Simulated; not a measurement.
Start of a relaxation of Sc-slab on MoS2 (a run towards one local minimum of the spacing) (MoS2 trigonal-prismatic (1H); facing Sc atop S, held by symmetry; layers strained to one cell):

```
CELL_PARAMETERS angstrom
      3.15398     0.00000     0.00000
     -1.57699     2.73143     0.00000
      0.00000     0.00000    31.67000
ATOMIC_POSITIONS crystal
  S  0.66667 0.33333 0.28418
  Mo 0.33333 0.66667 0.33344
  S  0.66667 0.33333 0.38270
  Sc 0.66667 0.33333 0.47427
  Sc 0.00000 0.00000 0.55478
  Sc 0.66667 0.33333 0.63530
  Sc 0.00000 0.00000 0.71582
```

The numbers are results of PBE (plane waves to 420 eV, PAW), not measurements. Scalar-relativistic, without spin–orbit coupling; the runs are not spin-polarised. Its k-point mesh 15×15×1, Fermi–Dirac width 0.05 eV. A dipole correction is on.

Without a dispersion term the force test is met over a range of spacings. Held fixed: the whole cell; x and y of atoms 6, 7 are held; free forces relaxed under 0.012 eV/Å.

Problem. What does it relax into, and how much energy is released?

Solution. The energy falls by 0.106 eV, and the end has space group P3m1, which the start had and the run cannot lower; the largest move of an atom within the cell is 0.174 Å (Sc4).

```
CELL_PARAMETERS angstrom
      3.15398     0.00000     0.00000
     -1.57699     2.73143     0.00000
      0.00000     0.00000    31.67000
ATOMIC_POSITIONS crystal
  S  0.66667 0.33333 0.28429
  Mo 0.33333 0.66667 0.33389
  S  0.66667 0.33333 0.38489
  Sc 0.66667 0.33333 0.46876
  Sc 0.00000 0.00000 0.55182
  Sc 0.66667 0.33333 0.63685
  Sc 0.00000 0.00000 0.71998
```
